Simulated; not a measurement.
Band offset of BeTe/MgSe (001) on MgSe by the potential line-up, from a (001) superlattice of 6 double layers of BeTe and 6 of MgSe (both in the zinc blende type), in-plane lattice that of MgSe, to which BeTe is stretched, also in the bulk cell that gives its band edges; the cell holds Be6Te6Mg6Se6; its two interfaces are unlike, and offsets are their mean (MgSe held in this type, which need not be the stable form). Offsets are the edge of MgSe less that of BeTe.

Methods: PBE (plane waves to 420 eV, PAW); r2SCAN (plane waves to 500 eV, PAW); HSE06 (plane waves to 420 eV, PAW); HSE06 with spin-orbit coupling (plane waves to 420 eV, PAW). Geometries and values that name no level are of the first. Values not marked SOC have no spin–orbit coupling. Its k-point mesh 6×6×1, Fermi–Dirac width 0.01 eV. HSE06 ran on meshes of its own (4×4×1, 5×5×4); its edges and gaps are taken over the mesh and over extra points off it, mostly where PBE has its edges.

```csv
quantity (eV),BeTe,MgSe
valence edge over the bulk's mean potential (HSE06),0.338,-0.403
conduction edge over the same (HSE06),2.508,3.103
```

In the superlattice the mean electrostatic potential energy in MgSe lies -1.006 eV against that in BeTe (PBE).

Work out the offsets and the type of alignment.

Valence: -0.403 − (0.338) + (-1.006) = -1.747 eV. Conduction: 3.103 − (2.508) + (-1.006) = -0.411 eV. The junction is type II (staggered).
